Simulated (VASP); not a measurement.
**CuI: stress against strain**

CuI (zinc blende, F-43m, 26.159 Å³/atom and stress up to 0.08 GPa in the relaxed cell, cube axes along x, y and z) under an equal strain ε along x and y, with z held. PBEsol in VASP (plane waves, PAW), 480 eV, 10×10×10 Γ-centred mesh, Gaussian smearing 0.05 eV; ions are relaxed, or left where forces stay under 0.02 eV/Å, within the symmetry of each cell. Against the start cell, which lies near the measured one, the relaxed cell differs by -5.5 % in volume; the values below rest on it. Stress is positive for a compressed cell.

Here s stands for strain and y for stress xx.

```csv
strain (%),stress xx (GPa)
-2.00,?
-1.00,1.22
-0.50,0.63
0.00,0.08
0.50,-0.44
1.00,-0.93
```

Task: Using a straight line, estimate the missing y at s = -2.00 from the other rows, showing the fit.

Result: Means: s 0, y 0.112. About the means, the sum of products is -2.6850 and the sum of squares of s is 2.5000; the slope is their ratio. Least squares gives y = 0.112 - 1.0740·s. Residuals (row less fit): 0.034, -0.019, -0.032, -0.015, 0.032; standard error 0.036 (degrees of freedom: 3). The slope gives the elastic constants C11 + C12 = 107 ± 2 GPa (± standard error of the fit, which holds the terms cut off). At the withheld row, y = 0.112 - 1.0740 × (-2.0) = 2.260 GPa. The calculation gives 2.45 GPa, 0.190 GPa above the prediction (5.6 % of the range of y in the table). The row lies outside the fitted rows, so this is an extrapolation. From the scatter of the fitted rows alone, a prediction at this place has a standard error of 0.059 GPa, so the miss is 3.2 times that.

A polynomial of degree 2 through the 6 other runs of the series gives 2.45 there, so most of the miss is curvature that the fit leaves out. Spin-orbit coupling is left out, which can shift these values for the heavy elements here. Rows are the converged runs of the series near zero and its far end, less any whose ions stayed unrelaxed beside relaxed ones; series whose fitted rows scatter by over a few per cent of the range, as at a crossing or softening among them, aren't shown in this form. Most that stay on the fit to the last digits aren't either.
